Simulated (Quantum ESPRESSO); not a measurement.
A series of runs on LiF (Fm-3m, 2 atoms in the cell)

```
LiF
1.0
    0.00000     1.99619     1.99619
    1.99619     0.00000     1.99619
    1.99619     1.99619     0.00000
Li F
1 1
Direct
  0.00000   0.00000   0.00000
  0.50000   0.50000   0.50000
```

Base run A: LDA (PZ), GBRV 1.5 ultrasoft (LDA) pseudopotentials (Quantum ESPRESSO), self-consistent single point.

Its settings: ecutwfc = 40 Ry; ecutrho = 200 Ry; occupations = fixed; potentials = {Li: li_lda_v1.4.uspp.F.UPF, F: f_lda_v1.4.uspp.F.UPF}; K_POINTS = automatic 14 14 14 0 0 0; nbnd = 9; conv_thr = 1e-10 Ry; mixing_beta = 0.5.

The starting cell comes from a database of computed structures (which also holds hypothetical and non-ambient phases and stackings), without a prior relaxation at this level. Its lattice was rescaled by a random factor within 2.5 % of one. In the base run, with a pressure of about -5 GPa the cell is away from its equilibrium volume at this level.

Runs:
- B: pseudopotentials: {Li: li_lda_v1.4.uspp.F.UPF, F: f_lda_v1.4.uspp.F.UPF} → {Li: li_pbe_v1.4.uspp.F.UPF, F: f_pbe_v1.4.uspp.F.UPF} [PBE]
- C: pseudopotentials: {Li: li_lda_v1.4.uspp.F.UPF, F: f_lda_v1.4.uspp.F.UPF} → {Li: li_pbesol_v1.4.uspp.F.UPF, F: f_pbesol_v1.4.uspp.F.UPF} [PBEsol]
- D: pseudopotentials: {Li: li_lda_v1.4.uspp.F.UPF, F: f_lda_v1.4.uspp.F.UPF} → {Li: li_pbe_v1.4.uspp.F.UPF, F: f_pbe_v1.4.uspp.F.UPF}; input_dft: default → rpbe [RPBE]
- E: pseudopotentials: {Li: li_lda_v1.4.uspp.F.UPF, F: f_lda_v1.4.uspp.F.UPF} → {Li: li_pbe_v1.4.uspp.F.UPF, F: f_pbe_v1.4.uspp.F.UPF}; input_dft: default → revpbe [revPBE]
- F: pseudopotentials: {Li: li_lda_v1.4.uspp.F.UPF, F: f_lda_v1.4.uspp.F.UPF} → {Li: li_pbe_v1.4.uspp.F.UPF, F: f_pbe_v1.4.uspp.F.UPF}; input_dft: default → blyp [BLYP]
- G: pseudopotentials: {Li: li_lda_v1.4.uspp.F.UPF, F: f_lda_v1.4.uspp.F.UPF} → {Li: li_pbe_v1.4.uspp.F.UPF, F: f_pbe_v1.4.uspp.F.UPF}; input_dft: default → wc [Wu-Cohen GGA]
- H: pseudopotentials: {Li: li_lda_v1.4.uspp.F.UPF, F: f_lda_v1.4.uspp.F.UPF} → {Li: li_pbe_v1.4.uspp.F.UPF, F: f_pbe_v1.4.uspp.F.UPF}; input_dft: default → pw91 [PW91]
- I: pseudopotentials: {Li: li_lda_v1.4.uspp.F.UPF, F: f_lda_v1.4.uspp.F.UPF} → {Li: li_pbe_v1.4.uspp.F.UPF, F: f_pbe_v1.4.uspp.F.UPF}; input_dft: default → vdw-df2 [vdW-DF2]
- J: pseudopotentials: {Li: li_lda_v1.4.uspp.F.UPF, F: f_lda_v1.4.uspp.F.UPF} → {Li: li_pbe_v1.4.uspp.F.UPF, F: f_pbe_v1.4.uspp.F.UPF}; input_dft: default → vdw-df-cx [vdW-DF-cx]
- K: pseudopotentials: {Li: li_lda_v1.4.uspp.F.UPF, F: f_lda_v1.4.uspp.F.UPF} → {Li: li_pbe_v1.4.uspp.F.UPF, F: f_pbe_v1.4.uspp.F.UPF}; input_dft: default → rvv10 [rVV10]

```tsv
run	pressure (GPa)	gap on the mesh (eV)
A	-5.13	9.053
B	3.69	9.305
C	0.35	9.133
D	8.16	9.590
E	7.45	___
F	4.74	9.482
G	0.86	9.107
H	3.38	9.324
I	___	9.484
J	3.13	9.389
K	1.74	9.120
```

### Question
Fill in the missing entries.

### Answer

- E, gap on the mesh (eV): 9.529
- I, pressure (GPa): 4.50
